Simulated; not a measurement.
Y: element substitutions

Take Y in the hcp (Mg type) structure (space group P6_3/mmc, No. 194; a = 3.5994 Å, c = 5.5871 Å) as the base.

Each row replaces one element on all its sites; cell and atoms are relaxed.

Method: PBEsol, PAW, cutoff 420 eV, no SOC.

```json
[
 {"variant": "base", "c/a ratio": "1.552", "volume per atom": "31.34 Å³"},
 {"variant": "Y → Tl", "c/a ratio": "…", "volume per atom": "…"},
 {"variant": "Y → Rb", "c/a ratio": "1.647", "volume per atom": "86.55 Å³"},
 {"variant": "Y → Nb", "c/a ratio": "1.832", "volume per atom": "18.03 Å³"}
]
```

What belongs in the blanks?


- Y → Tl, c/a ratio: 1.597
- Y → Tl, volume per atom: 28.60 Å³

Whether these cells are dynamically stable was not tested. For Rb and Nb in this form, whether it has been made was not checked. All final runs are without spin polarisation. This is not the structure that Rb has at room temperature and ambient pressure. This is not the structure that Nb has at room temperature and ambient pressure.
